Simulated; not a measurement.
MoN (P6_3/mmc): band-structure transport figures

```
CELL_PARAMETERS angstrom
      2.83235     0.00000     0.00000
     -1.41618     2.45289     0.00000
      0.00000     0.00000    11.29683
ATOMIC_POSITIONS crystal
  Mo 0.00000 0.00000 0.25000
  Mo 0.00000 0.00000 0.75000
  Mo 0.00000 0.00000 0.50000
  Mo 0.00000 0.00000 0.00000
  N  0.33333 0.66667 0.37095
  N  0.66667 0.33333 0.62905
  N  0.66667 0.33333 0.87095
  N  0.33333 0.66667 0.12905
```

Level of theory: PBEsol, rigid bands (plane waves, PAW, scalar-relativistic). Geometry: cell and atoms relaxed with PBEsol.

```json
{
  "density of states at the Fermi level": "2.89 states/(eV·cell), both spins",
  "bare Sommerfeld coefficient": "0.85 mJ/(mol of atoms·K²)",
  "drude_plasma_energy": "7.9 (x), 7.9 (y), 3.7 (z) eV",
  "root-mean-square Fermi velocity": "7.0e5 m/s",
  "resistivity times τ": "7.8 (x), 7.8 (y), 35 (z) ×10⁻²² Ω·m·s"
}
```

A metal at this level (no band gap); rigid bands, thermally averaged at 300 K, both spins. Spin-orbit coupling is left out. τ is one relaxation time for all states.

Computed structure with no diffraction record at hand here (it may be known, metastable or hypothetical): MoN (P6_3/mmc).
